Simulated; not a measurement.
Band offsets of CdTe less MgTe at a (001) junction, both in the zinc blende type (MgTe held in this type, which need not be the stable form) on the lattice of MgTe, plain interfaces, from a 6/6 superlattice relaxed at PBE. Every level ran on that geometry; hybrids on coarser meshes.

Values marked by level come from PBE (plane waves to 420 eV, PAW); PBE with spin-orbit coupling (plane waves to 420 eV, PAW); HSE06 (plane waves to 420 eV, PAW); HSE06 with spin-orbit coupling (plane waves to 420 eV, PAW). Geometries and values that name no level are of the first. Values not marked SOC have no spin–orbit coupling. Its k-point mesh 5×5×1, Fermi–Dirac width 0.01 eV. HSE06 ran on meshes of its own (4×4×3, 4×4×1); its edges and gaps are taken over the mesh and over extra points off it, mostly where PBE has its edges.

| level | valence offset (eV) | conduction offset (eV) | alignment |
|---|---|---|---|
| PBE | +0.62 | -1.14 | type I |
| PBE+SOC | +0.63 | -1.13 | type I |
| HSE06 edges, PBE line-up | … | … | … |
| HSE06 | … | … | – |
| HSE06+SOC | … | … | … |

Task: Complete the blanks.

Result: 
- HSE06 edges, PBE line-up, valence offset (eV): +0.67
- HSE06 edges, PBE line-up, conduction offset (eV): -1.08
- HSE06 edges, PBE line-up, alignment: type I
- HSE06, valence offset (eV): +0.65
- HSE06, conduction offset (eV): -1.10
- HSE06+SOC, valence offset (eV): +0.68
- HSE06+SOC, conduction offset (eV): -1.09
- HSE06+SOC, alignment: type I

Against the last row, PBE's valence offset differs by -0.06 eV and its conduction offset by -0.05 eV (PBE less that row).
